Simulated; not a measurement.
Bader charge (e) of the atoms of the slab's upper half, from the top down, for the (100) surface of rock-salt TiN, W on all Ti sites of the top plane (bottom of the slab: a bare face, its two planes held).

Method: PBE (plane waves to 420 eV, PAW).

Model: 12-atom slab, 10.6 Å thick at the start with caps and adatoms (thin: gaps and levels are the slab's own), 12x12x1 mesh, Fermi-Dirac 0.1 eV, dipole correction, 4 atoms held, the rest relaxed; symmetry of the start imposed; no spin, no spin-orbit, no U. In PBE it is, or lies within 0.01 eV a 1x1 cell of, the lowest of the 2 structures of its composition computed so far; subsurface sites and larger cells were not tried.

```json
[
 {"atom": "N11", "depth (Å)": "0.00", "Bader charge (e)": "-1.55"},
 {"atom": "W12", "depth (Å)": "0.42", "Bader charge (e)": "1.59"},
 {"atom": "Ti10", "depth (Å)": "2.36", "Bader charge (e)": "1.61"},
 {"atom": "N9", "depth (Å)": "2.43", "Bader charge (e)": "-1.67"},
 {"atom": "N7", "depth (Å)": "4.52", "Bader charge (e)": "-1.73"},
 {"atom": "Ti8", "depth (Å)": "4.55", "Bader charge (e)": "1.77"}
]
```
